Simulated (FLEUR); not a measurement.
A user runs FLEUR on CeP (Pm-3m, 2 atoms in the cell) and asks whether the run is sound. The aim is a self-consistent single point with DFT, PBEsol, all-electron FLAPW (FLEUR), scalar-relativistic valence.

Cell that was meant: a = 3.5033 Å, b = 3.5033 Å, c = 3.5033 Å, α = 90.00°, β = 90.00°, γ = 90.00°.

Part of the input:

```xml
1.0 1.0 1.0

2
58 0.0000000000 0.0000000000 0.0000000000
15 0.5000000000 0.5000000000 0.5000000000

&comp jspins=1 /
&exco xctyp='PBEs' /
&kpt div1=9 div2=9 div3=9 /
&end /
[...]
      <scfLoop itmax="100" minDistance="0.00001" maxIterBroyd="40" imix="Anderson" alpha="0.05" precondParam="0.0" spinf="2.0"/>
      <coreElectrons ctail="T" frcor="F" kcrel="0" coretail_lmax="0"/>
      <xcFunctional name="PBEs" relativisticCorrections="F"/>
      <magnetism jspins="1"/>
      <soc l_soc="F" theta="0.0" phi="0.0" spav="F"/>
      <expertModes spex="0" secvar="F"/>
      <geometryOptimization l_f="T" forcealpha="1.0" forcemix="BFGS" epsdisp="0.00001" epsforce="0.00001"/>
[...]
      </bulkLattice>
   </cell>
   <atomSpecies>
      <species name="Cerium (Ce)" element="Ce" atomicNumber="58">
         <mtSphere radius="2.63" gridPoints="925" logIncrement="0.014"/>
         <atomicCutoffs lmax="10" lnonsphr="8"/>
         <electronConfig flipSpins="F">
[...]
            <valenceConfig>(5s1/2) (5p1/2) (5p3/2) (6s1/2) (5d3/2) (5d5/2) (4f5/2) (4f7/2)</valenceConfig>
            <stateOccupation state="(5d3/2)" spinUp="0.2" spinDown="0.2"/>
            <stateOccupation state="(5d5/2)" spinUp="0.3" spinDown="0.3"/>
            <stateOccupation state="(4f5/2)" spinUp="0.2142857142857" spinDown="0.2142857142857"/>
            <stateOccupation state="(4f7/2)" spinUp="0.2857142857143" spinDown="0.2857142857143"/>
         </electronConfig>
         <energyParameters s="6" p="6" d="5" f="4"/>
         <lo type="SCLO" l="0" n="5" eDeriv="0"/>
[...]
            <coreConfig>(1s1/2) (2s1/2) (2p1/2) (2p3/2)</coreConfig>
            <valenceConfig>(3s1/2) (3p1/2) (3p3/2)</valenceConfig>
            <stateOccupation state="(3p1/2)" spinUp="0.5" spinDown="0.5"/>
            <stateOccupation state="(3p3/2)" spinUp="1.0" spinDown="1.0"/>
         </electronConfig>
         <energyParameters s="3" p="3" d="3" f="4"/>
      </species>
   </atomSpecies>
```

Output, abridged:

```
      Welcome to FLEUR        (www.flapw.de)
      MaX-Release 8.1          (www.max-centre.eu)

 ========== k-point set info ==========
 Selected k-point list: default-1
 k-point list type: mesh
 9 x 9 x 9
 Number of k points: 35

 ------------Calculation Setup---------------------------
           1           5           7          35
 Number of basis functions:          292
 Iteration:     1   Distance:      14.19003434 me/bohr^3
 Iteration:     2   Distance:       9.87351738 me/bohr^3
 Iteration:     3   Distance:       7.54048296 me/bohr^3
 Iteration:     4   Distance:       7.43067337 me/bohr^3
 Iteration:     5   Distance:       3.16921950 me/bohr^3
   [... 9 lines left out ...]
 Iteration:    15   Distance:       0.00022094 me/bohr^3
 Iteration:    16   Distance:       0.00003690 me/bohr^3
 Iteration:    17   Distance:       0.00001923 me/bohr^3
 Iteration:    18   Distance:       0.00000093 me/bohr^3
 Run finished successfully
 Stop message:
   Structural relaxation: Done

[file out, last iteration]
             iter=     19
[...]
          total density-effective poten   -1.5498180662E+04
          total charge density-energy d   -2.2958171993E+02
 Updated energy parameters for spin:           1
[...]
 fermi energy and band-weighting factors:

[...]
FERMIE:
          first approx. to ef    (T=0)  :   0.442387 htr   (energy of the highest occ. eigenvalue)
          number of occ. states  (T=0)  :        306
          first approx. to seigv (T=0)  :  -0.136305 htr
          sum of weights of occ. states :   8.510288
          sum of semicore charge        :   0.000000 e
FERHIS:  Fermi-Energy by histogram:
          bandgap                     :   0.000719 htr
   [... lines left out ...]
          charge neutrality (T=0)     :   0.020576    (zero if the highest occ. eigenvalue is "entirely" occupied)
     EF_NEWTON:  Adjust Fermi-Energy by Newton-Method.
 Direct bandgap for spin            1 :    8.7235144508288620E-003  Htr
 ---->    free energy=                     -9203.6485917765 htr
   [... lines left out ...]
 ---->    total electron energy=           -9203.6455178279 htr
 ***** TOTAL FORCES ON ATOMS *****
 TOTAL FORCE FOR ATOM TYPE=  1  X=  0.000   Y=  0.000   Z=  0.000
                       FX_TOT= 0.000000 FY_TOT= 0.000000 FZ_TOT= 0.000000
 TOTAL FORCE FOR ATOM TYPE=  2  X=  3.310   Y=  3.310   Z=  3.310
                       FX_TOT= 0.000000 FY_TOT= 0.000000 FZ_TOT= 0.000000
 Structural relaxation: Done
```

FLEUR gives forces in its relaxation mode, with a further iteration, so its stop message speaks of a relaxation.

Problem. Can these results be used? Check the input.

Solution. The run is not sound. The fault is the missing spin polarisation: with one spin channel, the Ce 4f shell cannot form a moment. The odd electron count does not stop the run, since its Fermi smearing already allows fractional occupations. To fix it, use two spin channels and a starting moment on Ce. The run converged in 18 iterations without an error; against the sound input the free energy rises by 2.5 meV/atom and the net moment of 0.28 μB/atom is absent without spin.

An input that runs soundly differs in these lines (not the only fix; some lines may just follow from the change or write a value another way):
```diff
-58 0.0000000000 0.0000000000 0.0000000000
-15 0.5000000000 0.5000000000 0.5000000000
+58 0.0000000000 0.0000000000 0.0000000000 : 1.00
+15 0.5000000000 0.5000000000 0.5000000000 : 0.00
-&comp jspins=1 /
+&comp jspins=2 /
-      <magnetism jspins="1"/>
+      <magnetism jspins="2"/>
-      <species name="Cerium (Ce)" element="Ce" atomicNumber="58">
+      <species name="Cerium (Ce1.000" element="Ce" atomicNumber="58">
-            <stateOccupation state="(4f5/2)" spinUp="0.2142857142857" spinDown="0.2142857142857"/>
-            <stateOccupation state="(4f7/2)" spinUp="0.2857142857143" spinDown="0.2857142857143"/>
+            <stateOccupation state="(4f5/2)" spinUp="0.4285714285714" spinDown="0.0"/>
+            <stateOccupation state="(4f7/2)" spinUp="0.5714285714286" spinDown="0.0"/>
-            <stateOccupation state="(3p3/2)" spinUp="1.0" spinDown="1.0"/>
+            <stateOccupation state="(3p3/2)" spinUp="1" spinDown="1"/>
-      <atomGroup species="Cerium (Ce)">
+      <atomGroup species="Cerium (Ce1.000">
```

With that input, the run converged in 25 iterations: free energy E − TS -250444.0418 eV; Fermi level (on the code's own zero) 11.91 eV; size of the cell's spin moment 0.56 μB; site moments (μB, in the program's spheres or projections) Ce 0.51, P -0.03 (DFT, PBEsol, all-electron FLAPW (FLEUR), scalar-relativistic valence).

On the sound input: the starting cell comes from a database of computed structures (which also holds hypothetical and non-ambient phases and stackings), without a prior relaxation at this level. It is of the CsCl type, while CeP has the rock-salt structure at ambient conditions. Spin-orbit coupling is off. With one magnetic atom in the cell only a parallel order is possible. With U or open f shells several self-consistent states can exist. The f electrons are in the valence without U or exact exchange, which can misplace them near the Fermi level. Spin-orbit terms, which matter for f shells, are left out. Values depend on the basis (sphere radii, cutoffs, local orbitals), which need not be converged. The log's line on a gap gives a spacing of levels on this mesh, which the program prints for metals too.
